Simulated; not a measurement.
**SrTiO3 with two functionals, uniaxial strain ε_zz = +1.08 %**

The parent structure is SrTiO3 in the cubic perovskite structure (space group Pm-3m, No. 221; a = 3.936 Å). Axes: x, y, z lie along the cube axes.

(Cell as relaxed with PBE.)

Levels (PAW): PBE (420 eV, no spin-orbit coupling); r2SCAN (500 eV, no spin-orbit coupling).

Each level relaxes its own structure.

```
base                      PBE    r2SCAN
-------------------  --------  --------
volume per atom      12.20 Å³  11.93 Å³
lattice parameter a   3.936 Å   3.907 Å
band gap              1.84 eV   2.26 eV
```

Now apply this change: uniaxial strain ε_zz = +1.08 %, all other strain components held at zero, atoms relaxed at fixed cell.

```csv
quantity,PBE,r2SCAN
band gap,1.80 eV,?
energy relative to the base (free energy F),+1.3 meV/atom,?
"pressure (mean of the normal stresses, compression positive)",-1.76 GPa,?
smallest direct gap,2.18 eV,?
```

**Question.** Given the PBE results, estimate those of r2SCAN.

**Answer.** 
- band gap, r2SCAN: 2.22 eV
- energy relative to the base (free energy F), r2SCAN: +1.5 meV/atom
- pressure (mean of the normal stresses, compression positive), r2SCAN: -1.95 GPa
- smallest direct gap, r2SCAN: 2.60 eV

PBE's band gap lies 0.42 eV below r2SCAN's; PBE's pressure lies 0.196 GPa above r2SCAN's; PBE's smallest direct gap lies 0.42 eV below r2SCAN's. Neither level is exact; r2SCAN is the comparison here, not a measurement.

No phonon test of stability was made. All final runs are without spin polarisation. Many cubic perovskites are stable only at high temperature; tilts and polar distortions were not tested.
